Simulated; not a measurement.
# CaWO4 (I4₁/a, No. 88): properties by level of theory

| level (code) | lattice constant a (Å) | c axis length (Å) | enthalpy of formation (eV/atom) |
|---|---|---|---|
| LDA | 5.152 | 11.013 | -2.964 |
| PBEsol | ___ | 11.253 | -2.700 |
| r²SCAN | ___ | 11.342 | ___ |
| r²SCAN-D4 | 5.227 | ___ | ___ |
| r²SCAN+rVV10 | 5.217 | 11.261 | -2.913 |

In the relaxed r²SCAN-D4 structure an interatomic distance lies near a switch of the dispersion term, which can shift a and c at that level.

### Question
What belongs in the gaps?

### Answer

- PBEsol, lattice constant a (Å): 5.223
- r²SCAN, lattice constant a (Å): 5.243
- r²SCAN, enthalpy of formation (eV/atom): -2.876
- r²SCAN-D4, c axis length (Å): 11.294
- r²SCAN-D4, enthalpy of formation (eV/atom): -2.903

The program's density-functional and Hartree–Fock values are scalar-relativistic unless marked +SOC, with PAW data made under PBE.

The computed numbers hold no vibrational or temperature effects.
